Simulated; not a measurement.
A bare Al wire along [100], 13 atoms a period, off equilibrium:

```yaml
crystal:
  lattice:
    - [19.50000, 0.00000, 0.00000]
    - [0.00000, 19.50000, 0.00000]
    - [0.00000, 0.00000, 4.04000]
  atoms:
    - { symbol: Al, position: [0.29282, 0.50000, 0.00000] }
    - { symbol: Al, position: [0.39641, 0.39641, 0.00000] }
    - { symbol: Al, position: [0.39641, 0.50000, 0.50000] }
    - { symbol: Al, position: [0.39641, 0.60359, 0.00000] }
    - { symbol: Al, position: [0.50000, 0.29282, 0.00000] }
    - { symbol: Al, position: [0.50000, 0.39641, 0.50000] }
    - { symbol: Al, position: [0.50000, 0.50000, 0.00000] }
    - { symbol: Al, position: [0.50000, 0.60359, 0.50000] }
    - { symbol: Al, position: [0.50000, 0.70718, 0.00000] }
    - { symbol: Al, position: [0.60359, 0.39641, 0.00000] }
    - { symbol: Al, position: [0.60359, 0.50000, 0.50000] }
    - { symbol: Al, position: [0.60359, 0.60359, 0.00000] }
    - { symbol: Al, position: [0.70718, 0.50000, 0.00000] }
```

Calculation: PBE (plane waves to 420 eV, PAW). Mesh 1×1×16. No spin polarisation. Periodic along z alone, with about 11 Å of vacuum beside it. An idealised model, cut from the bulk lattice. Fermi–Dirac width 0.05 eV.

What forces act on the atoms (eV/Å, in the order given)?


```csv
atom,Fx,Fy,Fz
Al1,0.713,0.000,0.000
Al2,0.130,0.130,0.000
Al3,-0.283,0.000,0.000
Al4,0.130,-0.130,0.000
Al5,0.000,0.713,0.000
Al6,0.000,-0.283,0.000
Al7,0.000,0.000,0.000
Al8,0.000,0.283,0.000
Al9,0.000,-0.713,0.000
Al10,-0.130,0.130,0.000
Al11,0.283,0.000,0.000
Al12,-0.130,-0.130,0.000
Al13,-0.713,0.000,0.000
```
